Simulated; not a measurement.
**N on the 1x1 (111) surface of fcc Ag, one in a 2x1 cell, started at the site 'top Ag'**

Calculation: PBE (plane waves to 420 eV, PAW).

Slab: 9 atoms, 7.1 Å thick at the start under the adsorbate (thin: gaps and levels are the slab's own); k 6x12x1, smearing 0.1 eV, dipole-corrected; 4 atoms held, the rest relaxed; start symmetry kept, larger cells not searched; spin-polarised, no spin-orbit, no U, no dispersion correction. At the end it is bonded to Ag. In PBE this state lies 1.18 eV over the lowest of the starts that converged ('bridge Ag-Ag (span 2.9 Å)').

```json
{
 "adsorption energy against ½ N2(g)": "4.54 eV",
 "work_function_of_the_top_face": "6.43 eV",
 "change_of_the_work_function": "1.99 eV",
 "change_of_the_step_from_the_bottom_to_the_top_vacuum_level_against_the_clean_slab": "2.02 eV",
 "energy_released_by_relaxation": "0.082 eV",
 "height of the binding atom over the mean of the host atoms within 0.3 Å of the top one": "2.036 Å",
 "magnetic_moment_of_the_cell": "2.24 μB",
 "nearest_host_atoms_of_the_binding_atom": "Ag at 2.04 Å, Ag at 3.57 Å, Ag at 4.73 Å",
 "largest_move_of_a_host_atom": "0.02 Å",
 "cost": "roughly 10 core-minutes"
}
```

A negative adsorption energy means that the adsorbate is more stable on the surface than in its reference.
